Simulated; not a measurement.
A 64-atom cell of C on the N site in rock-salt TiN, charge 0, off equilibrium (a step of a relaxation). Method: PBE, PAW (plane waves to 420 eV). 4×4×4 shifted k-points, no spin polarisation. The relaxation began from host sites. No random moves were made, so the site's symmetry is held.

```
64
Lattice="8.494 0.000 0.000 0.000 8.494 0.000 0.000 0.000 8.494" Properties=species:S:1:pos:R:3 pbc="T T T"
Ti     0.000     0.000     0.010
Ti     0.000     2.113     2.123
Ti     2.113     0.000     2.123
Ti     2.125     2.125    -0.002
C      0.000     0.000     2.123
N      0.000     2.125    -0.002
N      2.125     0.000    -0.002
N      2.125     2.125     2.123
Ti     0.000     0.000     4.237
Ti     0.000     2.124     6.370
Ti     2.124     0.000     6.370
Ti     2.125     2.125     4.248
N      0.000     0.000     6.370
N      0.000     2.125     4.249
N      2.125     0.000     4.249
N      2.123     2.123     6.370
Ti     0.000     4.247     0.000
Ti     0.000     6.381     2.123
Ti     2.124     4.247     2.123
Ti     2.125     6.369    -0.002
N      0.000     4.247     2.123
N      0.000     6.369    -0.002
N      2.123     4.247     0.000
N      2.125     6.369     2.123
Ti     0.000     4.247     4.247
Ti     0.000     6.370     6.370
Ti     2.123     4.247     6.370
Ti     2.125     6.369     4.248
N      0.000     4.247     6.370
N      0.000     6.369     4.249
N      2.123     4.247     4.247
N      2.123     6.371     6.370
Ti     4.247     0.000     0.000
Ti     4.247     2.124     2.123
Ti     6.381     0.000     2.123
Ti     6.369     2.125    -0.002
N      4.247     0.000     2.123
N      4.247     2.123     0.000
N      6.369     0.000    -0.002
N      6.369     2.125     2.123
Ti     4.247     0.000     4.247
Ti     4.247     2.123     6.370
Ti     6.370     0.000     6.370
Ti     6.369     2.125     4.248
N      4.247     0.000     6.370
N      4.247     2.123     4.247
N      6.369     0.000     4.249
N      6.371     2.123     6.370
Ti     4.247     4.247     0.000
Ti     4.247     6.370     2.123
Ti     6.370     4.247     2.123
Ti     6.369     6.369    -0.002
N      4.247     4.247     2.123
N      4.247     6.371     0.000
N      6.371     4.247     0.000
N      6.369     6.369     2.123
Ti     4.247     4.247     4.247
Ti     4.247     6.371     6.370
Ti     6.371     4.247     6.370
Ti     6.369     6.369     4.248
N      4.247     4.247     6.370
N      4.247     6.371     4.247
N      6.371     4.247     4.247
N      6.371     6.371     6.370
```

**Question.** Which atoms (counted from 1) feel the largest forces, and how much energy is released by the end of this relaxation?

**Answer.** 
```tsv
atom	Fx	Fy	Fz	size (eV/Å)
Ti1	0.00	0.00	0.18	0.18
Ti2	0.00	-0.18	0.00	0.18
Ti3	-0.18	0.00	0.00	0.18
Ti9	0.00	0.00	-0.18	0.18
Ti18	0.00	0.18	0.00	0.18
Ti35	0.18	0.00	0.00	0.18
```
Relaxation lowers the energy by 0.011 eV.
